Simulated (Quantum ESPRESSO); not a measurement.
Quantum ESPRESSO is run on Ti2O3 (Pnma, 20 atoms in the cell), and the run fails. The aim is a self-consistent single point with DFT, PBEsol, plane waves, GBRV 1.5 ultrasoft (PBESOL) pseudopotentials.

Cell that was meant: a = 7.6630 Å, b = 2.7779 Å, c = 7.9724 Å, α = 90.00°, β = 90.00°, γ = 90.00°.

Part of the input:

```fortran
    occupations = 'smearing',
    smearing = 'cold',
    degauss = 0.0036749,
    mixing_beta = 0.3,
/
&ELECTRONS
    conv_thr = 1.0d-9,
/
ATOMIC_SPECIES
Ti    47.8670  ti_pbesol_v1.4.uspp.F.UPF
O     15.9990  o_pbesol_v1.2.uspp.F.UPF
```

The program printed (abridged):

```
     This program is part of the open-source Quantum ESPRESSO suite
     for quantum simulation of materials; please cite

 %%%%%%%%%%%%%%%%%%%%%%%%%%%%%%%%%%%%%%%%%%%%%%%%%%%%%%%%%%%%%%%%%%%%%%%%%%%%%%
     Error in routine  read_namelists (1):
      bad line in namelist &system: "    mixing_beta = 0.3," (error could be in the previous line)
 %%%%%%%%%%%%%%%%%%%%%%%%%%%%%%%%%%%%%%%%%%%%%%%%%%%%%%%%%%%%%%%%%%%%%%%%%%%%%%

     stopping ...
```

Task: From the messages shown, name the fault and mend the input.

Result: The fault is a keyword in the wrong namelist. Each namelist knows its own keys alone. To fix it, move mixing_beta from &SYSTEM to &ELECTRONS. The program stopped before any SCF iteration.

An input that runs soundly differs in these lines (not the only fix; some lines may just follow from the change or write a value another way):
```diff
     degauss = 0.0036749,
-    mixing_beta = 0.3,
 /
 &ELECTRONS
     conv_thr = 1.0d-9,
+    mixing_beta = 0.3,
 /
```

With that input, the run converged in 16 iterations: free energy E − TS -18266.4488 eV; top of the valence band (on the code's own zero) 16.62 eV; gap on the k-point mesh 0.19 eV; pressure 13.38 GPa; largest force (vector length) 0.541 eV/Å (DFT, PBEsol, plane waves, GBRV 1.5 ultrasoft (PBESOL) pseudopotentials).

On the sound input: the starting cell comes from a database of computed structures (which also holds hypothetical and non-ambient phases and stackings), without a prior relaxation at this level. Its lattice was rescaled by a random factor within 2.5 % of one. Spin polarisation is off, so a magnetic state, if there is one, cannot be reached. With a pressure of about 13 GPa the cell is away from its equilibrium volume at this level.
